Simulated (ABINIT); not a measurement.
ABINIT run on Os (P-1, 2 atoms in the cell): self-consistent single point.

Computed with PBE, PAW (JTH v2.0 PBE PAW) (plane waves; ABINIT).

The change in words: atoms moved at random. Reference geometry:
```
Os
1.0
    1.36500    -2.36425     0.00000
    1.36500     2.36425     0.00000
    0.00000     0.00000     4.32000
Os
2
Direct
  0.33333   0.66667   0.25000
  0.66667   0.33333   0.75000
```

Reference input (self-consistent single point, DFT, PBE, plane waves, PAW (JTH v2.0 PBE PAW)): pseudos = [Os.GGA_PBE-JTH.xml]; ecut = 20 Ha; pawecutdg = 40 Ha; pawxcdev = 0; occopt = 7; tsmear = 0.00499791 Ha; ngkpt = 11 11 6; nshiftk = 1; shiftk = 0 0 0; potentials = JTH v2.0 PBE PAW; nband = 13; kptopt = 1. This run's input differs from it in these lines:

```diff
@@ -5,4 +5,4 @@
 rprim
-         1.3649999993   -2.3642493512    0.0000000000
-         1.3649999993    2.3642493512    0.0000000000
+         1.3650000000   -2.3642490000    0.0000000000
+         1.3650000000    2.3642490000    0.0000000000
          0.0000000000    0.0000000000    4.3200000000
@@ -13,6 +13,7 @@
 xcart
-         2.5794761588    1.4892612547    2.0409042146
-         2.5794761588   -1.4892612547    6.1227126438
+         2.5346010134    1.3827922729    2.1227444736
+         2.6243513069   -1.3827922729    6.0408723848
 ecut 20
 pawecutdg 40
+pawovlp -1
 pawxcdev 0
```

Output, abridged:

```
--- !BeginCycle
solver: {iscf: 17, nstep: 60, nline: 4, wfoptalg: 10, }
tolerances: {tolvrs: 1.00E-11, }
...

     iter   Etot(hartree)      deltaE(h)  residm     nres2
 ETOT  1  -31.526432557697    -3.153E+01 1.910E-01 1.338E+01
 ETOT  2  -31.521101514708     5.331E-03 2.832E-02 6.459E-01
 ETOT  3  -31.517913558815     3.188E-03 1.775E-02 2.528E-02
 ETOT  4  -31.518079808902    -1.663E-04 1.548E-03 7.370E-04
 ETOT  5  -31.518094045697    -1.424E-05 7.036E-04 1.007E-05
 ETOT  6  -31.518094175742    -1.300E-07 3.834E-04 1.369E-07
 ETOT  7  -31.518094178072    -2.330E-09 5.146E-04 3.235E-09
 ETOT  8  -31.518094178122    -5.014E-11 2.298E-04 9.472E-11
 ETOT  9  -31.518094178125    -2.661E-12 2.358E-04 1.027E-11
 ETOT 10  -31.518094178125    -2.238E-13 1.036E-04 2.061E-13
 At SCF step   10       nres2   =  2.06E-13 < tolvrs=  1.00E-11 =>converged.

 Cartesian components of stress tensor (hartree/bohr^3)
  sigma(1 1)= -3.01269574E-04  sigma(3 2)=  7.09421137E-05
  sigma(2 2)= -4.65803739E-04  sigma(3 1)=  2.43677330E-05
  sigma(3 3)= -5.58341854E-04  sigma(2 1)=  3.71689528E-05

 ----iterations are completed or convergence reached----

 reduced coordinates (array xred) for    2 atoms
       0.336549998541      0.646052997181      0.260024998863
       0.663449997102      0.353946998462      0.739974996768
 cartesian forces (eV/Angstrom) at end:
    1      0.44520419931416     0.97445891444422    -1.60785113102236
    2     -0.44520419931416    -0.97445891444422     1.60785113102236
 frms,max,avg= 1.1154913E+00 1.6078511E+00   0.000E+00  0.000E+00  0.000E+00 e/A
   [... lines left out ...]
 Fermi (or HOMO) energy (hartree) =   0.36381   Average Vxc (hartree)=  -0.50166
   [... lines left out ...]
'-kT*entropy'       : -5.53260186134736E-04
total_energy        : -3.15180934560099E+01
total_energy_eV     : -8.57650939566840E+02
...

-Cartesian components of stress tensor (GPa)         [Pressure=  1.2998E+01 GPa]
- sigma(1 1)= -8.86365539E+00  sigma(3 2)=  2.08718869E+00
- sigma(2 2)= -1.37044168E+01  sigma(3 1)=  7.16923336E-01
- sigma(3 3)= -1.64269817E+01  sigma(2 1)=  1.09354816E+00

 Calculation completed.
```

The run converged in 10 iterations. Against the reference run the free energy goes up by 65.9 meV/atom, the pressure goes from 10.24 to 13.00 GPa and the largest force goes from 0.000 to 1.932 eV/Å.

The starting cell has typed, rounded lattice constants, without a prior relaxation at this level. For this run, on top of that: atoms moved at random. Spin polarisation is off. With a pressure of about 13 GPa the cell is away from its equilibrium volume at this level. Forces in this geometry exceed 1 eV/Å.

Cost on one core of a shared machine: roughly 4 min.
